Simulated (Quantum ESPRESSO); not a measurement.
Worked example: self-consistent single point of GaN (P6_3mc, 8 atoms in the cell) in Quantum ESPRESSO.

Method of the run: PBEsol, PseudoDojo standard norm-conserving (PBESOL) pseudopotentials (plane waves; Quantum ESPRESSO).

```
GaN
1.0
    3.24664     0.00000     0.00000
   -1.62332     2.81167     0.00000
    0.00000     0.00000    10.62867
Ga N
4 4
Direct
  0.00000   0.00000   0.00000
  0.00000   0.00000   0.50000
  0.66667   0.33333   0.75018
  0.33333   0.66667   0.25018
  0.00000   0.00000   0.81216
  0.00000   0.00000   0.31216
  0.66667   0.33333   0.56329
  0.33333   0.66667   0.06329
```

Reference input (self-consistent single point, DFT, PBEsol, plane waves, PseudoDojo standard norm-conserving (PBESOL) pseudopotentials): ecutwfc = 85 Ry; occupations = smearing; smearing = cold; degauss = 0.0073499 Ry; potentials = {Ga: Ga.upf, N: N.upf}; K_POINTS = automatic 6 6 2 0 0 0; conv_thr = 1e-10 Ry. This run's input differs from it in these lines:

```diff
@@ -12,3 +12,3 @@
    ntyp = 2
-   ecutwfc = 85
+   ecutwfc = 76
    occupations = 'smearing'
```

Log, with long lists cut:

```
     Self-consistent Calculation

     iteration #  1     ecut=    76.00 Ry     beta= 0.70

     total energy              =    -692.93026585 Ry
     estimated scf accuracy    <       1.88989521 Ry

     iteration #  2     ecut=    76.00 Ry     beta= 0.70

     WARNING: integrated charge=    72.00086184, expected=    72.00000000

     total energy              =    -693.48097694 Ry
     estimated scf accuracy    <       1.99679959 Ry

     iteration #  3     ecut=    76.00 Ry     beta= 0.70

     negative rho (up, down):  1.647E-06 0.000E+00

     WARNING: integrated charge=    71.99964710, expected=    72.00000000

     total energy              =    -693.81095257 Ry
     estimated scf accuracy    <       0.01764477 Ry

   [... 9 blocks of this kind left out ...]

     iteration # 13     ecut=    76.00 Ry     beta= 0.70

     total energy              =    -693.82644363 Ry
     estimated scf accuracy    <          2.1E-10 Ry

     iteration # 14     ecut=    76.00 Ry     beta= 0.70
     End of self-consistent calculation

     the Fermi energy is    10.1405 ev

!    total energy              =    -693.82644364 Ry
     estimated scf accuracy    <          7.7E-12 Ry
     smearing contrib. (-TS)   =       0.00000000 Ry
     internal energy E=F+TS    =    -693.82644364 Ry

     convergence has been achieved in  14 iterations

     Forces acting on atoms (cartesian axes, Ry/au):

     atom    1 type  1   force =     0.00000000   -0.00000000    0.00382172
     atom    2 type  1   force =    -0.00000000   -0.00000000    0.00382172
     atom    3 type  1   force =     0.00000000    0.00000000   -0.00068555
     atom    4 type  1   force =     0.00000000    0.00000000   -0.00068555
     atom    5 type  2   force =     0.00000000    0.00000000    0.00368379
   [... lines left out ...]

     Total force =     0.012260     Total SCF correction =     0.000007

          total   stress  (Ry/bohr**3)                   (kbar)     P=     -108.46
  -0.00072023   0.00000000  -0.00000000         -105.95        0.00       -0.00
   0.00000000  -0.00072023   0.00000000            0.00     -105.95        0.00
   0.00000000   0.00000000  -0.00077137            0.00        0.00     -113.47

   JOB DONE.
```

The run converged in 14 iterations. Against the reference run the free energy goes up by 1.6 meV/atom, the pressure goes from -10.38 to -10.85 GPa, the largest force stays at 0.175 eV/Å and the gap on the mesh stays at 1.387 eV. The full log also holds: “WARNING: integrated charge=    72.00086184, expected=    72.00000000”. The full log also holds: “WARNING: integrated charge=    71.99964710, expected=    72.00000000”.

The starting cell was generated: these elements placed on a structure prototype, without a prior relaxation; it need not be a known phase or ordering of this composition. Its lattice was rescaled by a random factor within 2.5 % of one.

Cost on one core of a shared machine: roughly 80 s.
